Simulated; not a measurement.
We consider A15 Cr3Si, described by PBE (plane waves, PAW).

Numerical settings: plane-wave cutoff 520 eV, 12×12×12 k mesh, Fermi–Dirac smearing 0.05 eV, no spin polarisation, scalar-relativistic PAW data made under PBE.

Results at a series of volumes:

```tsv
V (Å³/atom)	E − E_lowest (meV/atom)
10.797	35.39
11.027	15.17
11.256	3.67
11.486	0.00
11.716	3.40
11.945	13.15
12.175	28.61
```

Task: What bulk modulus B0 and pressure derivative B′ does a third-order Birch–Murnaghan fit give?

Result: V0 = 11.486 Å³/atom, B0 = 246 GPa, B′ = 4.3 (fit to the energies at full precision).

The computed numbers hold no vibrational or temperature effects.

The program is a code for electronic structure.
